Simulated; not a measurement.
## A computed series for RbBr: response to strain

The reference is RbBr in the rock salt structure (space group Fm-3m, No. 225).

```xyz
2
Lattice="0.0000 3.5089 3.5089 3.5089 0.0000 3.5089 3.5089 3.5089 0.0000" Properties=species:S:1:pos:R:3 pbc="T T T"
Rb     0.0000     0.0000     0.0000
Br     3.5089     3.5089     3.5089
```

Cartesian axes are those of the cell as printed.

Strains are applied to the cell and any free atomic positions relax; under biaxial strain the out-of-plane vector relaxes too.

The values are results of PBE (PAW, without spin-orbit coupling), not measurements.

| biaxial strain, plane normal [001], relaxed out of plane (%) | out-of-plane strain (%) |
|---|---|
| 0 | 0.00 |
| 0.5 | -0.16 |
| 1 | -0.31 |
| 1.5 | -0.47 |
| 2 | -0.62 |
| 2.5 | ? |
| 3 | -0.93 |

### Question
Fit ε⊥ = −νε + γε² (strains in %) to the rows shown and predict the withheld row.

### Answer
Least squares on the printed values gives ν = 0.31 (the biaxial Poisson response) and γ = 0.001 (largest residual 0.00 %); this predicts -0.78 %, and the run gives -0.77 %, in agreement.

Whether these cells are dynamically stable was not tested.
